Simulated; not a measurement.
Start of a relaxation of (Hf,Zr,Ce)OO alloy cell Ce3Hf2Zr3O16 (polar orthorhombic (Pca2_1) start), prepared with a machine-learned potential:

```xyz
24
Lattice="-0.0165 5.2371 5.2705 0.0011 -5.2310 5.2645 5.4550 -5.2432 -0.0110" Properties=species:S:1:pos:R:3 pbc="T T T"
Zr     0.1721    -3.7807     6.5649
Zr     0.1411     1.3622     6.4630
Ce     5.3208    -6.6204     3.8189
Hf     5.2827    -1.4006     3.9040
Hf     2.5346     1.4043     3.9026
Ce     2.5754    -3.9077     3.8361
Zr     2.8843    -1.3954     6.4658
Ce     2.8716    -6.5973     6.5357
O      1.8665    -4.8467     7.4342
O      1.9657     0.3274     7.1429
O      3.6047    -5.5279     4.7644
O      3.3930    -0.3891     4.5376
O      0.7535     0.4252     4.6763
O      0.7681    -5.0231     4.7756
O      4.6183    -5.5155     1.9558
O      4.7675    -5.5133     7.3959
O      3.8734    -2.8032     7.8019
O      4.1094    -2.7850     2.5952
O      1.4612     2.7713     5.1452
O      1.4541    -2.4803     5.2648
O      4.1554    -8.1647     5.1903
O      4.2634    -2.6930     5.2305
O      1.2296    -2.3753     7.8710
O      1.2189    -2.5509     2.5072
```

These are PBE (plane waves to 420 eV, PAW) values and carry that method's errors. No spin–orbit coupling; the runs are not spin-polarised; cerium has no Hubbard term. Its k-point mesh 4×4×4, Fermi–Dirac width 0.01 eV.

Held fixed: nothing of the cell; free forces relaxed under 0.03 eV/Å.

Task: What does it relax into, and how much energy is released?

Result: The energy falls by 0.346 eV, and the end has space group P1.

```xyz
24
Lattice="-0.0213 5.2649 5.2617 0.0010 -5.2861 5.2828 5.2943 -5.2874 -0.0002" Properties=species:S:1:pos:R:3 pbc="T T T"
Zr     0.0548    -3.9111     6.4140
Zr    -0.0494     1.2711     6.3168
Ce     5.2866    -6.6246     3.7032
Hf     5.2782    -1.3240     3.7242
Hf     2.6510     1.3014     3.7303
Ce     2.6310    -3.9728     3.7027
Zr     2.6578    -1.3113     6.3416
Ce     2.6290    -6.6269     6.3549
O      1.4638    -5.3126     7.8041
O      1.4408    -0.2509     7.7840
O      3.9046    -5.3488     4.9866
O      3.6821    -0.2797     4.7686
O      1.2514     0.1726     5.1864
O      1.0661    -5.2008     5.1210
O      4.0739    -5.1963     2.1714
O      4.1510    -5.1261     7.6375
O      3.7064    -2.5427     7.7816
O      3.9270    -2.5128     2.5234
O      1.4522     2.7585     4.7908
O      1.4556    -2.5212     5.0234
O      4.0688    -8.1783     5.1207
O      4.1600    -2.7042     5.1849
O      1.1762    -2.7611     7.5911
O      1.1812    -2.7752     2.2729
```
